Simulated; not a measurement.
## Formation enthalpy of SiO₂ (model structure, started from the CdI2 type, P-3m1, No. 164, 3 atoms in the cell) at several levels of theory

No measured value is used here.

```csv
level (code),value (eV/atom)
PBE,-2.467
PBEsol,-2.624
PBE-D3(BJ),-2.534
```

Each level is taken at its own relaxed cell. The program's density-functional and Hartree–Fock values are scalar-relativistic unless marked +SOC, with PAW data made under PBE.

A model structure was made by putting elements into a prototype or built by hand; it is no filed structure, need not be a known phase, and can be a saddle point held by its symmetry.

The program is a first-principles code.
